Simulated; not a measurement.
# MgB2, response to strain

Consider MgB$_{2}$ (space group P6/mmm, No. 191; a = 3.075 Å, c = 3.525 Å; relaxed with 0.1 eV smearing).

Strains are applied to the cell and any free atomic positions relax.

Calculations: unnamed code, PBE, PAW, cutoff 420 eV, spin-orbit coupling left out.

Notes on the quantities. energy relative to the base: free energy F; pressure: mean of the normal stresses, compression positive.

```json
[
 {"case": "base", "energy relative to the base": "0 meV/atom", "pressure": "0.0 GPa", "volume per atom": "9.62 Å³"},
 {"case": "isotropic strain −2.50 %", "energy relative to the base": "+27 meV/atom", "pressure": "13.2 GPa", "volume per atom": "8.92 Å³"},
 {"case": "isotropic strain −2.00 %", "energy relative to the base": "[?]", "pressure": "[?]", "volume per atom": "9.06 Å³"},
 {"case": "isotropic strain −1.50 %", "energy relative to the base": "+9.6 meV/atom", "pressure": "7.5 GPa", "volume per atom": "9.20 Å³"},
 {"case": "isotropic strain −1.00 %", "energy relative to the base": "+4.2 meV/atom", "pressure": "4.8 GPa", "volume per atom": "9.34 Å³"},
 {"case": "isotropic strain −0.50 %", "energy relative to the base": "+1.0 meV/atom", "pressure": "2.4 GPa", "volume per atom": "9.48 Å³"},
 {"case": "isotropic strain +0.50 %", "energy relative to the base": "+1.0 meV/atom", "pressure": "-2.2 GPa", "volume per atom": "9.77 Å³"},
 {"case": "isotropic strain +1.00 %", "energy relative to the base": "+4.0 meV/atom", "pressure": "-4.3 GPa", "volume per atom": "9.91 Å³"},
 {"case": "isotropic strain +2.00 %", "energy relative to the base": "+16 meV/atom", "pressure": "-8.1 GPa", "volume per atom": "10.21 Å³"},
 {"case": "isotropic strain +2.50 %", "energy relative to the base": "+24 meV/atom", "pressure": "-9.8 GPa", "volume per atom": "10.36 Å³"}
]
```

**Question.** Some entries are withheld; estimate them.

**Answer.** 
- isotropic strain −2.00 %, energy relative to the base: +17 meV/atom
- isotropic strain −2.00 %, pressure: 10.3 GPa

No phonon test of stability was made. The final runs are not spin-polarised.
